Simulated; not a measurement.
# A computed series for BaHfO3: response to strain

Base system: BaHfO3 in the cubic perovskite structure (space group Pm-3m, No. 221; a = 4.206 Å). Axes: x, y, z lie along the cube axes.

Strains are applied to the cell and any free atomic positions relax.

All numbers come from Kohn–Sham DFT with the PBE functional, run with PAW and 420 eV plane waves, without spin-orbit coupling.

| uniaxial strain ε_zz (%) | band gap (eV) |
|---|---|
| 0 | 3.62 |
| 0.6 | 3.59 |
| 1.2 | ? |
| 1.8 | 3.53 |
| 3 | 3.48 |

**Question.** Fit E_g = E₀ + Dε (ε in %) to the rows shown and predict the withheld row.

**Answer.** Least squares on the printed values gives E₀ = 3.62 eV, D = -46.9 meV per % of strain (largest residual 0.00 eV); this predicts 3.56 eV, and the run gives 3.56 eV, in agreement.

Spin-orbit coupling, missing from the scalar runs, can matter with Hf. Whether these cells are dynamically stable was not tested.
